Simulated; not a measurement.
## TaN (space group P6/mmm, No. 191)

```yaml
crystal:
  lattice:
    - [5.20166, 0.00000, 0.00000]
    - [-2.60083, 4.50477, 0.00000]
    - [0.00000, 0.00000, 2.90614]
  atoms:
    - { symbol: Ta, position: [0.00000, 0.00000, 0.00000] }
    - { symbol: Ta, position: [0.33333, 0.66667, 0.50000] }
    - { symbol: Ta, position: [0.66667, 0.33333, 0.50000] }
    - { symbol: N, position: [0.50000, 0.00000, 0.00000] }
    - { symbol: N, position: [0.50000, 0.50000, 0.00000] }
    - { symbol: N, position: [0.00000, 0.50000, 0.00000] }
```

All numbers come from DFT with PBEsol, PAW potentials and a 420 eV plane-wave cutoff, spin-orbit coupling left out. Γ-centred 10×10×16 mesh, Fermi–Dirac width 0.05 eV.

```json
{
 "volume_per_atom": "11.35 Å³",
 "density": "14.26 g/cm³",
 "band_gap": "zero",
 "total_energy": "-5093.376 eV/atom (σ→0; compares only within this code and set-up)"
}
```

No phonon test of stability was made. All final runs are without spin polarisation. This is not the structure that TaN has at room temperature and ambient pressure.
